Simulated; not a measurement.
A stack in vacuum: MoTe2 (√3×√3) on MgO(111):OH-slab (2×2), started at antiparallel, shifted by (1/3,2/3), twisted by 150.0° (MoTe2 trigonal-prismatic (1H); layers strained to one cell).

Computed with PBE+D3(BJ) (plane waves to 420 eV, PAW). Scalar-relativistic, without spin–orbit coupling; the runs are not spin-polarised; with elements this heavy it can move edges by tenths of an eV. Its k-point mesh 6×6×1, Fermi–Dirac width 0.01 eV. A dipole correction is on.

Task: Predict its spacing, binding, gap and band alignment.

Result: 
- gap between facing atomic planes: 2.50 Å
- step of the vacuum level across the stack (top less bottom): +0.22 eV
- in-plane strain of MoTe2 against the same sheet relaxed alone: +0.3 %
- interaction energy of the frozen layers: -24.8 meV/Å²
- interaction energy without the D3 term at this geometry: +3.0 meV/Å²
- PBE gap over the mesh and listed points off it: 0.27 eV
- valence and conduction edges under the vacuum level of the lower face: 3.73 and 3.46 eV
- valence and conduction offsets, upper less lower, from the shift of the potential inside the sheets: -0.89 and -2.39 eV
- pair of offsets from the separate layers' vacuum levels: -1.17 and -2.67 eV
- alignment: type II (staggered)
